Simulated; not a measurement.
Take Pd in the fcc (Cu type) structure (space group Fm-3m, No. 225) as the base.

```xyz
1
Lattice="0.0000 1.9714 1.9714 1.9714 0.0000 1.9714 1.9714 1.9714 0.0000" Properties=species:S:1:pos:R:3 pbc="T T T"
Pd     0.0000     0.0000     0.0000
```

Cartesian axes are those of the cell as printed.

All numbers come from Kohn–Sham DFT with the PBE functional, run with PAW and 420 eV plane waves, no SOC.

Strains are applied to the cell and any free atomic positions relax; under biaxial strain the out-of-plane vector relaxes too.

One change was made to it. Results:

The energy increases by 63 meV/atom; the band gap remains zero; the pressure goes from zero to -12.0 GPa.

Task: What was done to the base?
A) isotropic strain +3.16 %
B) biaxial strain +1.86 %, plane normal [001], relaxed out of plane
C) uniaxial strain ε_xx = −3.00 %
D) isotropic strain −2.55 %
E) uniaxial strain ε_xx = −2.50 %

Result: A, isotropic strain +3.16 %. For comparison, the energy relative to the base in the other runs: uniaxial strain ε_xx = −2.50 % gives +6.3 meV/atom; biaxial strain +1.86 %, plane normal [001], relaxed out of plane gives +3.3 meV/atom; isotropic strain −2.55 % gives +53 meV/atom; uniaxial strain ε_xx = −3.00 % gives +9.1 meV/atom.

Without a gap, meshes like the base's 20×20×20 leave anisotropic stresses uncertain by several tenths of a GPa, and small strain energies with them. No phonon test of stability was made. The final runs are not spin-polarised. Pd lies near a magnetic instability that expansion can trigger; it was not tested.
